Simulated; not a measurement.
A structure of tetragonal ZrO2 (1 1 0) on alpha cristobalite (0 0 1) (film strained to the substrate, started from cuts of the bulks and a machine-learned relaxation; slabs Si8O16 and Zr10O16, which can lie off the formulas) off equilibrium:

```xyz
50
Lattice="5.0831 0.0000 0.0079 0.0000 5.0831 -0.0008 0.0435 2.1134 27.6926" Properties=species:S:1:pos:R:3 pbc="T T T"
Si     1.1597     1.0996     5.0596
Si     3.3796     4.1103     1.4627
Si     3.7121     1.5542     3.2640
Si     1.5848     3.6456     6.8333
O      1.4379     2.1208     6.2893
O      2.1941     1.3555     3.8306
O      3.9190     3.0488     2.6712
O      4.7340     1.3212     4.5111
O     -0.5144     3.7973     0.2143
O      1.3028     4.6549     5.5884
O      3.1024     3.8580     7.3699
O      4.0136     0.4874     2.0657
Si     1.1052     1.0666    12.1616
Si     4.1198     4.1051     8.6116
Si     3.6580     1.5712    10.3927
Si     1.1287     3.6660    14.0089
O      1.4032     2.0566    13.4466
O      2.1427     1.3880    10.9500
O      3.8271     3.0862     9.8423
O      4.6766     1.3336    11.6360
O      0.5566     3.9053     8.0653
O      1.2741     4.6019    12.6199
O      2.6303     3.9343    14.7350
O      3.9471     5.6195     9.1760
Zr     1.2332     1.6244    16.3056
Zr     3.8076     4.1032    16.3151
Zr     3.7582     1.5982    18.8519
Zr     1.2444     4.1646    18.9129
O      5.0411     2.8768    17.8277
O      5.1132     5.4196    17.3914
O      2.4635     2.8911    17.4435
O      2.5426     5.4122    17.7577
Zr     1.2632     1.6500    21.5453
Zr     3.7917     4.1833    21.5364
O      2.6032     2.8700    20.0436
O      2.4660     5.3936    20.4560
O      5.1649     2.9933    20.4989
O      5.0234     5.5084    20.0006
Zr     3.7013     6.8112    24.2814
Zr     1.2212     4.2180    24.1759
O      5.0423     2.8089    23.1361
O      5.2185     5.3049    22.5639
O      2.4758     2.9732    22.6635
O      2.6256     5.4895    23.1063
Zr     1.1505     6.7094    26.8395
Zr     3.7673     4.2445    26.7913
O      2.4641     2.9512    25.3649
O      2.4336     5.4739    25.7577
O      5.0301     2.9867    25.7855
O      5.0051     5.5003    25.2419
```

These are PBE (plane waves to 420 eV, PAW) values and carry that method's errors. Scalar-relativistic, without spin–orbit coupling; the runs are not spin-polarised. Its k-point mesh 5×5×1, Fermi–Dirac width 0.05 eV.

### Question
What forces act on the atoms (eV/Å, in the order given), and what is the pressure?

### Answer
```
atom      Fx      Fy      Fz
----  ------  ------  ------
Si1   -0.044   0.105  -0.273
Si2    0.180   0.376  -0.136
Si3   -0.084  -0.057   0.461
Si4   -0.042   0.008  -0.162
O5     0.022   0.055   0.200
O6     0.109  -0.032  -0.111
O7    -0.525   0.519  -0.485
O8    -0.069   0.031  -0.040
O9     0.112  -0.194  -0.117
O10    0.017  -0.045   0.110
O11    0.023   0.005   0.032
O12   -0.259  -0.294  -0.575
Si13   0.013   0.199  -0.282
Si14  -0.056  -0.012   0.041
Si15  -0.024  -0.052   0.129
Si16   0.634   0.109  -0.014
O17   -0.410   0.372   0.801
O18   -0.104  -0.056   0.023
O19    0.001   0.026  -0.055
O20    0.090  -0.014   0.093
O21   -0.002   0.016   0.032
O22   -0.501  -0.443   0.459
O23   -0.510   0.166   0.643
O24    0.025  -0.008  -0.108
Zr25  -0.001   0.341   0.604
Zr26   0.592  -0.477  -0.170
Zr27   0.029  -0.008   0.676
Zr28  -0.002  -0.001   0.891
O29    0.235   0.128  -0.403
O30    0.486  -0.111  -0.637
O31   -0.426  -0.032  -0.684
O32   -0.049  -0.138  -0.221
Zr33  -0.065  -0.075   0.219
Zr34   0.133   0.037   0.218
O35   -0.080   0.003  -0.590
O36    0.040  -0.001  -0.263
O37    0.017  -0.012  -0.189
O38    0.012  -0.078  -0.620
Zr39   0.147  -0.122  -0.775
Zr40  -0.092   0.093  -0.894
O41   -0.011   0.120   0.509
O42   -0.019   0.021   0.103
O43    0.031  -0.046   0.178
O44   -0.123  -0.039   0.513
Zr45   1.015  -0.471   0.037
Zr46  -0.567   0.322  -0.457
O47    0.243  -0.033   0.145
O48    0.238   0.176   0.562
O49   -0.363  -0.270   0.511
O50   -0.012  -0.108   0.070
```

Pressure: -1.45 GPa.
